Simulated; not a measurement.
## Defect calculation: O interstitial in bixbyite In2O3

Calculation: PBE, PAW (plane waves to 420 eV). A supercell of 80 sites (1×1×1 repeats of a cell of 80 atoms) was used; the energies come from a 2×2×2 Γ-centred sampling of its zone. Site at the start: void with 4In6O nearest. Finite-size correction: monopole term and site-potential alignment. Dielectric constants: PBE linear response of the host. Host gap at this level: 0.94 eV. Finite-size and sampling errors can reach tenths of an eV here. Levels are measured in PBE's own, too narrow, gap. Spin–orbit coupling is left out; it matters little for band edges made of O 2p and In 5s states. Each state is the lowest found from its start.

Formation energies E_f are given with the Fermi level at the valence-band maximum. Chemical conditions: In-rich (Δμ(O) = -2.59 eV; only phases computed here count, gases as isolated molecules at 0 K); O-rich (Δμ(O) = 0.00 eV; only phases computed here count, gases as isolated molecules at 0 K). Reference phases: O: O2 molecule in a box.

The name describes the start; the neighbours show where the atoms ended.

Charges with a result: +1, 0, −1, −2. Others weren't obtained, and one of them could lie lower, also by skipping a charge.

```json
[
 {"charge": "+1", "moment (μB)": "3.0", "point group": "near C3", "largest move off a lattice site (Å)": "0.12", "neighbours of the last O atom of the defect at the end (Å)": "In 2.33, O 2.39, O 2.39, O 2.41, In 2.42, In 2.42, In 2.44, O 2.50 (the shell may go on)", "image correction with alignment (eV)": "0.19", "E_f, In-rich (eV)": "5.29", "E_f, O-rich (eV)": "2.70", "above the lowest spin state (eV)": "0.00"},
 {"charge": "0", "moment (μB)": "2.0", "point group": "C1", "largest move off a lattice site (Å)": "0.19", "neighbours of the last O atom of the defect at the end (Å)": "In 2.26, In 2.27, O 2.35, In 2.38, In 2.43, O 2.51, O 2.53, O 2.56 (the shell may go on)", "image correction with alignment (eV)": "0.00", "E_f, In-rich (eV)": "5.43", "E_f, O-rich (eV)": "2.84", "above the lowest spin state (eV)": "0.00"},
 {"charge": "0†", "moment (μB)": "not spin-polarised", "point group": "–", "largest move off a lattice site (Å)": "0.20", "neighbours of the last O atom of the defect at the end (Å)": "In 2.28, In 2.28, In 2.28, In 2.34", "image correction with alignment (eV)": "0.00", "E_f, In-rich (eV)": "5.66", "E_f, O-rich (eV)": "3.07", "above the lowest spin state (eV)": "0.23"},
 {"charge": "−1", "moment (μB)": "1.0", "point group": "near C3", "largest move off a lattice site (Å)": "0.25", "neighbours of the last O atom of the defect at the end (Å)": "In 2.21, In 2.23, In 2.25, In 2.31", "image correction with alignment (eV)": "0.09", "E_f, In-rich (eV)": "6.16", "E_f, O-rich (eV)": "3.57", "above the lowest spin state (eV)": "0.00"},
 {"charge": "−2†", "moment (μB)": "not spin-polarised", "point group": "–", "largest move off a lattice site (Å)": "0.32", "neighbours of the last O atom of the defect at the end (Å)": "In 2.15, In 2.15, In 2.15, In 2.27", "image correction with alignment (eV)": "0.46", "E_f, In-rich (eV)": "–", "E_f, O-rich (eV)": "–", "above the lowest spin state (eV)": "0.00"}
]
```

† Not settled in this cell, so no level is given: charge −2: level within 0.1 eV of a band edge or past it.

Point groups are those of the whole cell at tolerances of 0.03 and 0.1 Å ("near" where only the looser one holds); none is given for unsettled states.

Starting moments that weren't kept: charge +1 began with 1 μB and ended with 3.0.

Not the lowest form: the same atoms on another site or from another start ended lower, by 1.27 eV at charge +1; by 1.11 eV at charge 0. The levels below are those of this configuration alone.

Transition levels above the valence-band maximum: ε(+1/0) = 0.14 eV; ε(0/−1) = 0.73 eV.

Flagged in the runs: a host whose relaxation on this sampling wasn't shown to rest, a strain field that reaches the edge of the cell, host ions not shown at rest.
